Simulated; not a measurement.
Unnamed-code run on a (111) slab of TiPbO3 (cut from a parent of space group no. 99; 15 atoms in the cell): self-consistent single point

Level of theory: PBE, PAW files (plane waves; the unnamed code).

This input was run:

Unnamed-code input:
```yaml
# PbTiO3
crystal:
  lattice:
    - [5.60172900, 0.00000000, 0.00000000]
    - [2.80086400, 5.19550700, 0.00000000]
    - [0.00000000, 0.00000000, 15.98040000]
  atoms:
    - { symbol: Ti, position: [0.38211700, 0.38566600, 0.39795000] }
    - { symbol: Ti, position: [0.02742800, 0.09504400, 0.54253300] }
    - { symbol: Ti, position: [0.67273900, 0.80442200, 0.68711700] }
    - { symbol: Pb, position: [0.04489100, 0.06011800, 0.33160000] }
    - { symbol: Pb, position: [0.69020200, 0.76949600, 0.47618300] }
    - { symbol: Pb, position: [0.33551300, 0.47887400, 0.62076700] }
    - { symbol: O, position: [0.59079800, 0.46830400, 0.31288300] }
    - { symbol: O, position: [0.09079800, 0.46830400, 0.31288300] }
    - { symbol: O, position: [0.59022300, 0.96945300, 0.31312100] }
    - { symbol: O, position: [0.23610900, 0.17768200, 0.45746700] }
    - { symbol: O, position: [0.73610900, 0.17768200, 0.45746700] }
    - { symbol: O, position: [0.23553400, 0.67883100, 0.45770400] }
    - { symbol: O, position: [0.88142000, 0.88706000, 0.60205000] }
    - { symbol: O, position: [0.38142000, 0.88706000, 0.60205000] }
    - { symbol: O, position: [0.88084500, 0.38820900, 0.60228800] }
kpoints:
  mp_grid: { grid: [4, 4, 1] }
hamiltonian:
  xc: pbe
  pseudopotentials: { paw: { folder: ./paw }, kind: paw }
scf:
  occupations: { method: methfessel_paxton, width: 0.272 }
output:
  forces: true
  eigenvalues: true
  stress: true
```

Output (repeated stretches shortened):

```
WARN the atoms were moved onto the symmetric positions of the space group found under crystal.symmetry.tolerance 1.0e-5 (fractional …
WARN basis.ecutwfc = 420 eV, the default
WARN dft: RAYON_NUM_THREADS=1 ignored (pool sized by the plan → 1); use --threads N
Pseudopotentials: kind: paw
Pseudopotential: Ti, paw, valence charge 12
Pseudopotential: Pb, paw, valence charge 14
Pseudopotential: O, paw, valence charge 6
Crystal: 15 atoms, lattice volume = 465.091 Å³
Basis set: ecut = 420 eV, 9101 PW (Γ), exchange–correlation on 80×80×216 points (8 copies of the dense FFT grid, shifted against one another)
Bands: 81, of which v1, the nominal top of the filled ones, is band 66 counted from 1 (65 counted from 0)
Symmetry: 2 space group operations
Space group: Cm (ITA 8), of the structure as read, at distance tolerance 7.7e-5 Å
k-points: 7 of 16 (time reversal used)
Initial density: superposition of atomic densities (neutral atoms: chi_scale 0, normalization atom)
Initial wavefunctions: pseudopotential atomic-orbital guess
Eigensolver: davidson
Functional: x = pbe(κ = 0.804, μ = 0.2195149727645171), c = pbe(β = 0.06672455060314922)
SCF iter   1: F=—  HF=-48360.277762 eV  |F-HF|=—  |Δ(HF+E_count)|=         —  Δρ=1.38e-1  dr2=1.76e2  ethr=3.10e-3  ⟨swp⟩=5.6  Hψ=2223  notcnv=0
all-band conjugate gradients solve this SCF's bands
preconditioner: auto → Resta (q_TF=auto, 2.212 Å⁻¹)
SCF iter   2: F=—  HF=-48468.545607 eV  |F-HF|=—  |Δ(HF+E_count)|=    1.08e2  S|Δr|=    0.00e0  Δρ=3.74e-1  dr2=3.01e3  ethr=3.10e-3  ⟨swp⟩=7.3  Hψ=1702  notcnv=0  defer=57  recentre
preconditioner: auto → LDOS
SCF iter   3: F=—  HF=-48347.164623 eV  |F-HF|=—  |Δ(HF+E_count)|=    1.21e2  S|Δr|=    0.00e0  Δρ=9.76e-2  dr2=1.26e2  ethr=3.10e-3  ⟨swp⟩=4.6  Hψ=1647  notcnv=0  defer=18
   [... lines left out ...]
SCF iter  24: F=—  HF=-48330.398870 eV  |F-HF|=—  |Δ(HF+E_count)|=   6.46e-5  S|Δr|=    0.00e0  Δρ=5.22e-4  dr2=3.71e-3  ethr=4.42e-6  ⟨swp⟩=2.0  Hψ=636  notcnv=0  defer=22
SCF iter  25: F=—  HF=-48330.398838 eV  |F-HF|=—  |Δ(HF+E_count)|=   3.19e-5  S|Δr|=    0.00e0  Δρ=1.94e-4  dr2=4.85e-4  ethr=2.81e-6  ⟨swp⟩=1.3  Hψ=565  notcnv=0  defer=22
SCF iter  26: F=—  HF=-48330.398834 eV  |F-HF|=—  |Δ(HF+E_count)|=   3.95e-6  S|Δr|=    0.00e0  Δρ=6.15e-5  dr2=4.74e-5  ethr=3.67e-7  ⟨swp⟩=1.7  Hψ=621  notcnv=0  defer=22
SCF iter  27: F=—  HF=-48330.399097 eV  |F-HF|=—  |Δ(HF+E_count)|=   2.62e-4  S|Δr|=    0.00e0  Δρ=2.33e-5  dr2=7.30e-6  ethr=3.59e-8  ⟨swp⟩=2.0  Hψ=675  notcnv=0  defer=22
SCF iter  28: F=—  HF=-48330.399096 eV  |F-HF|=—  |Δ(HF+E_count)|=   1.28e-7  S|Δr|=    0.00e0  Δρ=4.68e-6  dr2=2.14e-7  ethr=5.53e-9  ⟨swp⟩=2.0  Hψ=810  notcnv=0  defer=22
SCF iter  29: F=-48330.399096 eV  HF=-48330.399096 eV  |F-HF|=1.05e-8  |Δ(HF+E_count)|=   5.53e-8  S|Δr|=    0.00e0  Δρ=3.02e-6  dr2=5.86e-8  ethr=7.58e-11  ⟨swp⟩=16.3  Hψ=2625  notcnv=0
SCF 1 converged in 29 iterations: F = -48330.399096 eV  dr2 = 5.86e-8
SCF converged after 29 iterations
Stability not checked (fill_not_monotonic)
Free energy (F): -48330.399096 eV
Harris-Foulkes:  -48330.399096 eV  (|F-HF|=1.05e-8)
Internal energy: -48330.309440 eV  (E = F + TS)
E sigma→0 (E₀):  -48330.376682 eV
Entropy (-TS):   -0.089657 eV (-5.977 meV/atom)
Fermi energy:    1.679431 eV
--- Per-component energies (eV) ---
  E_band       = -1729.938300
  E_kinetic    = 3194.471972
  E_local      = -55214.249018  (includes V_loc(G=0)·N_el)
  E_nonlocal   = 1563.113482
  E_hartree    = 26037.019928
  E_xc         = -1601.454316
  E_vxc        = -1659.196188  (∫ρ·V_xc dr)
  E_paw        = -35749.597550  (= ΣΔE_a)
  E_vpaw       = -1688.116346  (= ΣTr[D̂ρ^β])
  E_aug_tail   = 0.006414  (compensation charges beyond the density's cutoff)
  E_ewald      = 13440.379648
  E_smearing   = -0.089657  (= −TS)
  E_closure    = 0.000000  (closes the sum)
  Σ components = -48330.399096   (vs F -48330.399096, Δ=0.00e0)
--- Forces (eV/Å), atoms counted from 1 ---
  atom   1  Ti    -0.00000001     0.16768801    -3.78285233
  atom   2  Ti    -0.00000006     1.24705854    -2.32942919
  atom   3  Ti    -0.00000003     0.62174705    -4.51599688
  atom   4  Pb    -0.00000004     0.83308931    -1.07194973
  atom   5  Pb    -0.00000000     0.06409484    -2.45785283
  atom   6  Pb    -0.00000000     0.05949077    -1.12204553
  atom   7  O     -1.12871748    -0.94520210     1.40320275
  atom   8  O      1.12871757    -0.94520199     1.40320275
  atom   9  O     -0.00000003     0.62542840     1.01449850
  atom  10  O     -0.93638440    -0.56668992     1.73159016
  atom  11  O      0.93638446    -0.56668983     1.73159016
  atom  12  O     -0.00000003     0.61642691     1.37348638
  atom  13  O     -1.10474530    -0.84663613     2.83774412
  atom  14  O      1.10474538    -0.84663602     2.83774412
   [... lines left out ...]
--- Stress (GPa, compression-positive) ---
       -4.727556      -0.000000      -0.000000
       -0.000000      -2.581276       0.843310
       -0.000000       0.843308      -3.981714
  P = ⅓ Tr σ = -3.7635 GPa (-37.635 kbar)
  The stress holds the Pulay correction. Without it, at fixed plane waves, as pw.x and ABINIT print it: P = -3.9061 GPa
--- Band table (eV; the first three rows and the last of 7) ---
  k-point 0: bands = ["-56.7623", "-56.1841", "-54.7942", "-33.1244", "-33.1110", "-32.8767", "-32.5519", "-32.4449", "-32.4256", "-31.2116", "-31.0385", "-31.0277", "-17.4454", "-17.0323", "-16.3345", "-16.1491", "-15.9004", "-15.8819", "-15.7747", [...]
  k-point 1: bands = ["-56.7623", "-56.1841", "-54.7942", "-33.1245", "-33.1110", "-32.8768", "-32.5520", "-32.4449", "-32.4256", "-31.2117", "-31.0385", "-31.0277", "-17.4071", "-17.0137", "-16.3563", "-16.0950", "-15.9009", "-15.8820", "-15.8016", [...]
  k-point 2: bands = ["-56.7623", "-56.1841", "-54.7942", "-33.1245", "-33.1110", "-32.8768", "-32.5521", "-32.4449", "-32.4256", "-31.2118", "-31.0385", "-31.0277", "-17.3665", "-16.9944", "-16.3787", "-16.0249", "-15.9089", "-15.8831", "-15.8348", [...]
  k-point 6: bands = ["-56.7623", "-56.1841", "-54.7942", "-33.1245", "-33.1112", "-32.8768", "-32.5520", "-32.4451", "-32.4255", "-31.2117", "-31.0384", "-31.0279", "-17.2259", "-17.1927", "-16.2131", "-15.9590", "-15.9074", "-15.8633", "-15.8555", [...]
```

The run converged in 29 iterations.

The starting cell comes from a database of computed structures (which also holds hypothetical and non-ambient phases and stackings), without a prior relaxation at this level. The slab is cut from that crystal, and its faces are unrelaxed. Its lattice was rescaled in the plane by a random factor within 2.5 % of one. Spin-orbit coupling is off. Spin polarisation is off, so a magnetic state, if there is one, cannot be reached. The two faces of this cut differ, and no dipole correction was used. Forces in this geometry exceed 1 eV/Å.
